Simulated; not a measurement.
Adsorption energy and surface dipole of Cl on the 1x1 (111) surface of ceria (cut with top plane O), one in a 2x2 cell, started at the site 'top O', worked from the runs' numbers; total energies count from the potentials' own zero.

Host crystal: ceria, with a band gap (PBE, scalar-relativistic without spin-orbit coupling).

All values below come from PBE (plane waves to 420 eV, PAW).

Set-up: 37 atoms, 7.8 Å thick at the start under the adsorbate (thin: gaps and levels are the slab's own); mesh 3x3x1; 0.01 eV smearing; dipole correction on; 16 atoms held, the rest relaxed; start symmetry kept, larger cells not searched; spin-polarised, ending with about 1.0 μB a cell, a value that depends on the mesh; orders that need a larger cell were not tried, no spin-orbit, no U, no dispersion correction. The slab shows no gap over 0.04 eV on its mesh. It is one chosen start, not shown to be the lowest state of the adsorbate.

| quantity | value |
|---|---|
| slab with the adsorbate | -93664.284 eV |
| clean slab, same cell and mesh | -92585.559 eV |
| reference, ½ Cl2(g) | -1079.444 eV |
| area of the cell | 51.72 Å² |
| change of the step from the bottom to the top vacuum level | -0.188 eV |

What is the adsorption energy against this reference?

E(slab + adsorbate) − E(slab) − E(reference) = 0.72 eV, so in this state the adsorbate is less stable than in the reference, at a coverage of 1.93 a nm².

What dipole does adsorption add to the slab along the outward normal (Helmholtz relation, ε₀ = 0.005526 e/(V·Å))?

p = −ε₀·A·ΔV = 0.054 e·Å = 0.26 D; its positive end points to the vacuum, which lowers the vacuum level.
